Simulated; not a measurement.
Consider Sn (space group I4_1/amd, No. 141; a = 5.888 Å, c = 3.185 Å).

Calculations: r2SCAN (plane waves to 500 eV, PAW, without spin-orbit coupling), earlier PAW set.

One change was made to it. Results:

```tsv
quantity	base	after
density	7.14 g/cm³	0.50 g/cm³
shortest interatomic distance	3.050 Å	1.296 Å
band gap	zero	zero
```

Question: Which of these changes matches the shifts?
(A) Sn → Cd
(B) Sn → H
(C) Sn → C
(D) Sn → Ni

Answer: B, Sn → H. For comparison, the density in the other runs: Sn → Ni gives 8.42 g/cm³; Sn → Cd gives 7.60 g/cm³; Sn → C gives 3.54 g/cm³.

Sn, H, C and Cd were run without spin polarisation, so magnetic states were not tried for them; Ni was run ferromagnetic. Whether these cells are dynamically stable was not tested. As relaxed here, H, Ni and Cd are hypothetical phases, not in the database extracts checked. H and C left the parent's structure type on relaxing and ended in the diamond structure (Fd-3m). For H this is a lattice of single atoms, whereas real hydrogen at ordinary pressure consists of H₂ molecules.

The program is a quantum-chemistry and plane-wave code.
